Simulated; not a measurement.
## One structure in several materials: cuboid of 4 by 4 by 2 atoms, bare {100} faces

Method: PBE (plane waves to 420 eV, PAW).

Model cells with vacuum, each cut from its own PBE crystal and relaxed in the symmetry of the start. Spin was allowed only where a name says so.

Spin-orbit coupling is left out.

| material | gap (eV) |
|---|---|
| LiH (rock salt) | ___ |
| LiF (rock salt) | 6.52 |
| MgO (rock salt) | 2.67 |
| LiCl (rock salt) | 5.80 |
| NaF (rock salt) | 5.15 |
| TiC (rock salt) | ___ |

Problem. Fill in the missing entries.

Solution. 
- LiH (rock salt), gap (eV): 3.53
- TiC (rock salt), gap (eV): 1.00
